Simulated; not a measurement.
Unnamed-code run on BiPbBrO2 (I4mm, 5 atoms in the cell): self-consistent single point.

Computed with PBE0, default PAW files made with PBE (plane waves; the unnamed code).

```
BiPbBrO2
1.0
   -1.99853     1.99853     6.57547
    1.99853    -1.99853     6.57547
    1.99853     1.99853    -6.57547
Bi Pb Br O
1 1 1 2
Direct
  0.34043   0.34043   0.00000
  0.65217   0.65217   0.00000
  0.99405   0.99405   0.00000
  0.75667   0.25667   0.50000
  0.25667   0.75667   0.50000
```

Reference input (self-consistent single point, DFT, HSE06, plane waves, default PAW files made with PBE): basis.ecutwfc = 420 eV; kpoints.mp_grid.grid = 4 4 4; hamiltonian.xc = hse06; hamiltonian.pseudopotentials = {kind: paw} (the program's default PAW files); scf.occupations.method = fixed. This run's input differs from it in these lines:

Unnamed-code input:
```diff
@@ -18,3 +18,3 @@
 hamiltonian:
-  xc: hse06
+  xc: pbe0
   pseudopotentials:
```

Output (repeated stretches shortened):

```
   [... inner SCF lines left out ...]
SCF 1 stopped early in 3 iterations: F = -28221.985901 eV  dr2 = 2.39e-4
Functional: x = 0.75 pbe(κ = 0.804, μ = 0.2195149727645171) + 0.25 exact, c = pbe(β = 0.06672455060314922)
Exchange kernel: α = 0.2500, full range, Wigner–Seitz truncation, v(0) = 11896.5924 eV·Å³, q-mesh 4×4×4, nearest image of the exchange supercell L = 15.99 Å, …
SCF 2 stopped early in 7 iterations: F = -28224.407280 eV  dr2 = 8.50e-6
hybrid outer 1: dexx = +2.887e-2 eV, tail = 7.66e-5 eV
   [... lines left out ...]
hybrid outer 2: dexx = +2.341e-6 eV, tail = 2.82e-8 eV, Δε = 4.37e-3 eV (about 9.96e-5 eV left of the loop's levels), ΔF = 2.35e-2 eV/Å (tail 2.44e-3)
Exchange kernel: α = 0.2500, full range, Wigner–Seitz truncation, v(0) = 11896.5924 eV·Å³, q-mesh 4×4×4, nearest image of the exchange supercell L = 15.99 Å, …
SCF 4 converged in 2 iterations: F = -28224.407136 eV  dr2 = 3.40e-10
hybrid outer 3: dexx = +6.641e-10 eV, tail = 7.21e-10 eV, Δε = 4.18e-5 eV (about 8.49e-6 eV left of the loop's levels), ΔF = 1.12e-4 eV/Å (tail 3.98e-4)
the search or the solves at the SCF's close seem to have found levels that the self-consistency loop had missed (the run counts 1) …
hybrid SCF converged: 3 outer / 16 inner (+3 warm-up), last move |dexx| = 6.64e-10 eV, tail = 7.21e-10 eV
Stability not checked (fock_operator)
Free energy (F): -28224.407136 eV
Frozen-core exchange: fock
Internal energy: -28224.407136 eV  (E = F + TS)
E sigma→0 (E₀):  -28224.407136 eV
Fermi energy:    6.299381 eV
--- Forces (eV/Å), atoms counted from 1 ---
   [... lines left out ...]
  atom   5  O      0.00000000    -0.00000000     0.14996953
--- Stress (GPa, compression-positive) ---
       -2.672551       0.000000      -0.000000
        0.000000      -2.672551       0.000000
       -0.000000       0.000000      -2.098773
  P = ⅓ Tr σ = -2.4813 GPa (-24.813 kbar)
  The stress holds the Pulay correction. Without it, at fixed plane waves, as pw.x and ABINIT print it: P = -2.6792 GPa
```

The run converged, with 19 iterations in all over 4 SCF loops. Against the reference run the pressure moves little (-2.40 to -2.48 GPa), the largest force moves little (0.746 to 0.749 eV/Å) and the gap on the mesh goes from 2.772 to 3.442 eV.

The starting cell comes from a database of computed structures (which also holds hypothetical and non-ambient phases and stackings), without a prior relaxation at this level. Its lattice was rescaled by a random factor within 2.5 % of one. Spin-orbit coupling is off. The unnamed code's pressure includes its estimate of the finite-basis (Pulay) stress.

Cost on one core of a shared machine: roughly 2 min.
